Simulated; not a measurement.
A structure of Pd-slab on MoTe2 (a run towards one local minimum of the spacing) (MoTe2 trigonal-prismatic (1H); layers strained to one cell) off equilibrium:

```xyz
40
Lattice="7.0072 0.0000 0.0000 -3.5036 6.0684 0.0000 0.0000 0.0000 31.2580" Properties=species:S:1:pos:R:3 pbc="T T T"
Te     1.7518     1.0114     9.0000
Te     0.0000     4.0456     9.0000
Te     5.2554     1.0114     9.0000
Te     3.5036     4.0456     9.0000
Mo     0.0000     2.0228    10.8100
Mo    -1.7518     5.0570    10.8100
Mo     3.5036     2.0228    10.8100
Mo     1.7518     5.0570    10.8100
Te     1.7518     1.0114    12.6200
Te     0.0000     4.0456    12.6200
Te     5.2554     1.0114    12.6200
Te     3.5036     4.0456    12.6200
Pd     1.5016     0.2890    15.5200
Pd     1.0010     2.8897    15.5200
Pd     0.5005     5.4905    15.5200
Pd     3.5036     2.0228    15.5200
Pd     3.0031     4.6236    15.5200
Pd     6.0062     1.1559    15.5200
Pd    -1.5015     3.7567    15.5200
Pd    -2.5026     4.9125    17.7659
Pd     0.5005     1.4449    17.7659
Pd     0.0000     4.0456    17.7659
Pd     3.0031     0.5779    17.7659
Pd     2.5026     3.1787    17.7659
Pd     2.0021     5.7795    17.7659
Pd     5.0052     2.3118    17.7659
Pd     0.0000     0.0000    20.0118
Pd    -0.5005     2.6008    20.0118
Pd    -1.0010     5.2015    20.0118
Pd     2.0021     1.7338    20.0118
Pd     1.5016     4.3346    20.0118
Pd     4.5046     0.8669    20.0118
Pd     4.0041     3.4677    20.0118
Pd     1.5016     0.2890    22.2577
Pd     1.0010     2.8897    22.2577
Pd     0.5005     5.4905    22.2577
Pd     3.5036     2.0228    22.2577
Pd     3.0031     4.6236    22.2577
Pd     6.0062     1.1559    22.2577
Pd    -1.5015     3.7567    22.2577
```

These are PBE+D3(BJ) (plane waves to 420 eV, PAW) values and carry that method's errors. Scalar-relativistic, without spin–orbit coupling; the runs are not spin-polarised. Its k-point mesh 6×6×1, Fermi–Dirac width 0.05 eV. A dipole correction is on.

### Question
What forces act on the atoms (eV/Å, in the order given)?

### Answer
| atom | Fx | Fy | Fz |
|---|---|---|---|
| Te1 | 0.001 | -0.001 | -0.068 |
| Te2 | 0.000 | 0.000 | -0.071 |
| Te3 | 0.000 | 0.001 | -0.068 |
| Te4 | -0.001 | 0.000 | -0.068 |
| Mo5 | -0.016 | -0.015 | 0.098 |
| Mo6 | -0.005 | 0.022 | 0.098 |
| Mo7 | 0.000 | 0.000 | 0.132 |
| Mo8 | 0.021 | -0.006 | 0.098 |
| Te9 | -0.049 | -0.078 | 0.635 |
| Te10 | 0.000 | 0.000 | 0.721 |
| Te11 | 0.092 | -0.003 | 0.635 |
| Te12 | -0.043 | 0.081 | 0.635 |
| Pd13 | 0.064 | 0.156 | -1.136 |
| Pd14 | -0.017 | 0.082 | -0.967 |
| Pd15 | -0.062 | -0.056 | -0.967 |
| Pd16 | 0.000 | 0.000 | -0.830 |
| Pd17 | 0.103 | -0.133 | -1.136 |
| Pd18 | -0.167 | -0.023 | -1.136 |
| Pd19 | 0.080 | -0.026 | -0.967 |
| Pd20 | 0.019 | 0.019 | 0.108 |
| Pd21 | -0.026 | 0.007 | 0.108 |
| Pd22 | 0.000 | 0.000 | 0.142 |
| Pd23 | -0.004 | -0.009 | 0.140 |
| Pd24 | -0.006 | 0.008 | 0.140 |
| Pd25 | 0.007 | -0.026 | 0.108 |
| Pd26 | 0.010 | 0.001 | 0.140 |
| Pd27 | 0.000 | 0.000 | -0.147 |
| Pd28 | -0.008 | 0.006 | -0.141 |
| Pd29 | 0.009 | 0.004 | -0.141 |
| Pd30 | -0.014 | -0.017 | -0.161 |
| Pd31 | -0.001 | -0.010 | -0.141 |
| Pd32 | 0.022 | -0.003 | -0.161 |
| Pd33 | -0.008 | 0.021 | -0.161 |
| Pd34 | -0.001 | -0.002 | 0.649 |
| Pd35 | -0.001 | 0.002 | 0.646 |
| Pd36 | -0.001 | -0.002 | 0.646 |
| Pd37 | 0.000 | 0.000 | 0.650 |
| Pd38 | -0.001 | 0.001 | 0.649 |
| Pd39 | 0.002 | 0.000 | 0.649 |
| Pd40 | 0.002 | 0.000 | 0.646 |
